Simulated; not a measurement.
# Fermi-surface data of Li (R-3m)

Data:

```xyz
3
Lattice="1.5379 0.8879 7.3995 -1.5379 0.8879 7.3995 0.0000 -1.7758 7.3995" Properties=species:S:1:pos:R:3 pbc="T T T"
Li     0.0000     0.0000    17.2657
Li     0.0000     0.0000     4.9330
Li     0.0000     0.0000     0.0000
```

Calculation: r2SCAN, rigid bands (plane waves, PAW, scalar-relativistic). Condition of this run: functional r2SCAN on the same cell. Cell: cell and atoms relaxed with PBEsol.

The density of states at the Fermi level is 1.36 states/(eV·cell), both spins. The bare Sommerfeld coefficient is 1.07 mJ/(mol of atoms·K²). The drude plasma energy is 6.7 (x), 6.7 (y), 7.0 (z) eV. The root-mean-square Fermi velocity is 8.9e5 m/s and the resistivity times τ comes out as 10.9 (x), 10.9 (y), 9.9 (z) ×10⁻²² Ω·m·s. The resistivity times mean free path comes out as 9.9 (x), 9.9 (y), 9.6 (z) ×10⁻¹⁶ Ω·m².

A metal at this level (no band gap); rigid bands, thermally averaged at 300 K, both spins. Spin-orbit coupling is left out. τ is one relaxation time for all states; the product of resistivity and mean free path takes one path for all states instead. The k-mesh is 16×16×16. With only every second point of it, that product is 9.8 ×10⁻¹⁶ Ω·m² along all three axes, so its small difference between z and x, y is not converged.

Li (R-3m) is not the form stable at room temperature and pressure; it is a metastable, high-pressure, high- or low-temperature or hypothetical form.
